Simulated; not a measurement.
A periodic model of molten Si24O48H2: The frame is taken from the liquid, at a set temperature of 3500 K (mean kinetic temperature of the stretch 4226 K), run with the CHGNet potential and a short-range wall. O atoms were pushed apart under 1.9 Å during the dynamics, to hinder bonds among them. The volume is set by the preparation, not predicted. It is a model cell: composition and starting density were chosen by hand, and all elements were melted together. Formal charges leave 2 electrons over. The stretch lasted under a few ps.

```xyz
74
Lattice="10.3178 0.0000 0.0000 0.0000 10.3178 0.0000 0.0000 0.0000 10.3178" Properties=species:S:1:pos:R:3 pbc="T T T"
Si     8.1321     0.5041     6.0363
Si     5.3251     1.7804     6.5886
Si     5.6004     0.8274     9.3191
Si     0.5038     5.3339     2.4166
Si     5.3923     8.5508     1.8794
Si     3.2678     9.8850     9.0544
Si     1.1595     3.5471     8.6453
Si     9.5723     7.3979     5.6550
Si     8.7764     5.3686     9.9230
Si     3.2089     5.4794     8.3658
Si     7.4392     3.3971     1.1114
Si     7.9116     9.5162     0.0929
Si     3.5599     3.6520     0.0848
Si     4.7569     1.5096     1.5386
Si    10.1212     0.8561     4.6747
Si     4.6771     4.4702     4.9415
Si     8.2435     7.6589     8.3607
Si     2.3586     7.5150     1.0172
Si     1.4909     5.5323     4.7509
Si     9.0411     1.5675     1.8397
Si     4.7603     6.8030     5.9426
Si     5.0972     5.1422     2.1975
Si     6.4004     7.4456     3.6649
Si     2.1659     0.9594     6.6229
O      4.9199     9.4911     8.4494
O      9.3811     5.4281     1.7497
O      7.6949     6.6981     4.3751
O      8.8675     2.6659     0.7357
O      8.2516     9.2475     8.7242
O      8.7894     6.9238     7.0324
O     10.2446     1.6736     3.1651
O      7.3728     4.4333     9.9941
O      1.2478     2.1983     7.5154
O      3.7194     2.6192     1.6431
O      3.0335     6.2474     9.8211
O      6.6943     4.6755     1.8530
O      6.5651     7.0502     8.2550
O      0.2258     5.9391     5.6048
O      0.7360     8.1485     5.7201
O      3.8051     1.2108     6.5435
O      4.5656    10.2977     1.8870
O      1.5155     0.7614     5.3044
O      3.6199     7.7626     1.9694
O      4.0730     1.3313     9.7328
O      9.2095    10.1994     0.8779
O      7.0012     0.6898    10.0745
O      5.7270     6.7659     2.0308
O      2.6355     9.2918    10.2990
O      1.0979     6.3366     0.9039
O      5.9825     2.5150     0.5712
O      2.1565     0.1631     8.0975
O      6.6415     8.5294     0.8607
O      3.9087     4.7344     1.0926
O      1.5593     4.4286     3.5810
O      6.4553     9.1967     3.4272
O      6.7532     0.8572     5.8131
O      6.1523     1.9486     8.0715
O      9.7908     4.6206     8.8179
O      0.7053     6.7189     3.5634
O      5.3142     8.1806     4.7721
O      4.8702     4.3755     3.5295
O      5.0681     2.6412     5.2537
O      3.0598     5.2068     5.2963
O      3.9108     3.9220     8.7722
O      7.5801     1.9325     2.5852
O      8.9471     7.0970     9.6578
O      1.8536     4.8620     7.7040
O      9.1312     9.7593     4.5523
O      5.7150     5.5267     5.6632
O      9.4512     1.6644     5.8931
O      3.5607     6.6221     7.0558
O      1.9208     3.1982    10.1721
H      5.8990     7.6991     7.8150
H      0.7149     7.2630     5.4545
```

All values below come from PBE, scalar-relativistic without spin-orbit coupling (plane waves to 420 eV, PAW). Sampling: the zone centre alone; Fermi-Dirac width 0.1 eV; no spin polarisation.

What static pressure (without the ions' kinetic part) does the frame have on this sampling and cutoff?

-41.0 kbar

Give the forces on the atoms.


```
atom     Fx     Fy     Fz
----  -----  -----  -----
Si1    8.96  -2.73   0.40
Si2    1.91  -1.52  -0.06
Si3    0.68   1.17  -3.53
Si4    1.42   4.87   0.35
Si5   -1.92   3.95   0.66
Si6    3.71   1.99  -1.95
Si7   -0.38   0.48  -2.15
Si8   -3.45  -1.02  -0.09
Si9    1.30  -1.68   0.32
Si10  -0.66   1.33   1.66
Si11  -3.87  -0.94  -0.22
Si12  -1.55   3.13  -0.26
Si13  -2.13  -4.89  -1.61
Si14   3.21  -0.05  -2.99
Si15   2.37  -0.89  -2.75
Si16  -2.60  -4.06  10.03
Si17  -4.05  -0.27  -1.94
Si18   0.28  -1.68  -4.79
Si19   0.17   0.90  -2.29
Si20  -0.82  -3.96   4.08
Si21  -0.70   3.00   0.26
Si22   3.50  -0.65  -5.84
Si23   4.84   1.91   3.10
Si24   2.25   3.39   8.02
O25   -1.77   2.92   2.42
O26   -1.49  -2.09  -1.72
O27   -0.46   1.35  -0.76
O28    2.18   1.79  -2.34
O29   -0.09  -0.16   1.15
O30    0.77   1.59  -0.93
O31   -1.15  -1.39  -0.69
O32    2.99   1.58  -0.30
O33    0.07   2.88   1.09
O34   -2.78   0.32   0.14
O35    0.46   1.40  -1.92
O36   -1.81  -0.43   2.07
O37    0.33   1.70  -0.75
O38   -1.89  -2.79   2.78
O39   -1.68   4.99   1.52
O40   -0.59  -0.95   0.61
O41    1.29  -1.69  -0.06
O42   -4.19  -1.38  -5.59
O43    0.65   0.91   0.26
O44    0.18  -2.34   0.37
O45   -1.11   1.07   1.23
O46    1.01  -4.19   0.45
O47   -0.16   0.36   3.61
O48   -1.91  -4.27   3.81
O49    2.15   1.55   2.69
O50   -1.73  -0.31   1.79
O51   -0.37  -1.92  -1.67
O52    2.27   1.69  -2.59
O53    3.21   5.74   4.25
O54   -2.21  -1.25  -3.30
O55   -0.72  -3.49  -4.61
O56   -9.55   2.65  -0.39
O57   -2.62  -1.31  -1.33
O58    1.88  -1.28   1.38
O59    1.84  -2.11  -1.95
O60   -3.23  -4.99   3.95
O61   -0.05  -0.24  -7.57
O62    0.07   6.05  -0.48
O63    1.94  -0.59  -1.10
O64    0.90   1.84   0.65
O65    0.87   0.59  -1.26
O66   -0.06  -3.82   2.31
O67   -1.03  -1.51   1.37
O68    0.25   2.60   1.87
O69   -0.79  -1.07   0.30
O70   -2.45  -0.51   0.45
O71    2.16   0.54   1.56
O72   -0.77   1.19  -1.60
H73    1.48  -0.51   1.61
H74    5.23  -2.49  -1.19
```
(forces in eV/Å)
